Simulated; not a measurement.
Base system: SnS in the GeS type structure (space group Pnma, No. 62; a = 11.1555 Å, b = 3.9999 Å, c = 4.2608 Å).

The change: an isotropic linear strain of +1.96 %, atoms relaxed at fixed cell.

Levels (PAW, earlier PAW set): PBE-D3(BJ) (420 eV, spin-orbit coupling left out); r2SCAN (500 eV, scalar-relativistic without spin-orbit coupling); HSE06 (420 eV, without spin-orbit coupling); PBE+SOC (420 eV, noncollinear with spin-orbit coupling).

One geometry, relaxed with PBE-D3(BJ), under each level:

| level | band gap | lowest conduction level above the VBM at special points | electron mass |
|---|---|---|---|
| PBE-D3(BJ) | 1.00 eV | Γ 1.15 eV; U 1.54 eV; Y 1.55 eV; Z 1.56 eV | 0.48 mₑ along a, 0.13 mₑ along b, 0.20 mₑ along c (off the special points) |
| r2SCAN | 1.21 eV | Γ 1.28 eV; U 1.69 eV; Y 1.73 eV; Z 1.72 eV | – |
| HSE06 | 1.40 eV | Γ 1.56 eV; U 1.96 eV; Y 1.96 eV | – |
| PBE+SOC | 0.98 eV | Γ 1.13 eV; U 1.50 eV; Y 1.51 eV; Z 1.51 eV | 0.47 mₑ along a, 0.14 mₑ along b, 0.20 mₑ along c (off the special points) |

Single points use the geometry relaxed with PBE-D3(BJ). The hybrid gap comes from the SCF mesh plus the semilocal run's edge points and a few special points and is an upper bound. Differences between runs with and without spin-orbit coupling are approximate. Effective masses come from finite differences of ±0.01 Å⁻¹. No phonon test of stability was made.
